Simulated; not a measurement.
Ga2O3: response to strain

Base system: Ga2O3 in the corundum structure (space group R-3c, No. 167; a = 5.058 Å, c = 13.623 Å (hexagonal axes)). Axes: x lies along a and z along c of the hexagonal cell.

Strains are applied to the cell and any free atomic positions relax.

All numbers come from PBE, PAW, 420 eV (no SOC).

Notes on the quantities. pressure: mean of the normal stresses, compression positive.

```csv
variant,shortest interatomic distance,band gap,smallest direct gap,gap character,pressure
base,1.952 Å,2.40 eV,2.63 eV,–,0.1 kbar
tensor shear ε_xz = +2.00 %,[?],2.41 eV,2.62 eV,"indirect, k = (0.125, -0.125, 0) in the run's primitive reciprocal basis → Γ",3.3 kbar
tensor shear ε_xz = +1.20 %,[?],2.42 eV,2.63 eV,"indirect, k = (0.125, -0.125, 0) in the run's primitive reciprocal basis → Γ",1.2 kbar
tensor shear ε_xz = +1.60 %,[?],2.41 eV,2.62 eV,"indirect, k = (0.125, -0.125, 0) in the run's primitive reciprocal basis → Γ",2.1 kbar
tensor shear ε_xz = +0.40 %,[?],2.42 eV,2.63 eV,"indirect, k = (0.125, 0, -0.125) in the run's primitive reciprocal basis → Γ",0.2 kbar
tensor shear ε_xz = +0.80 %,1.945 Å,2.42 eV,2.63 eV,"indirect, k = (0.125, -0.125, 0) in the run's primitive reciprocal basis → Γ",0.6 kbar
```

Task: Some entries are withheld; estimate them.

Result: 
- tensor shear ε_xz = +2.00 %, shortest interatomic distance: 1.934 Å
- tensor shear ε_xz = +1.20 %, shortest interatomic distance: 1.942 Å
- tensor shear ε_xz = +1.60 %, shortest interatomic distance: 1.938 Å
- tensor shear ε_xz = +0.40 %, shortest interatomic distance: 1.949 Å

Stability against distortions was not tested. k-point labels follow each cell's own Brillouin zone.
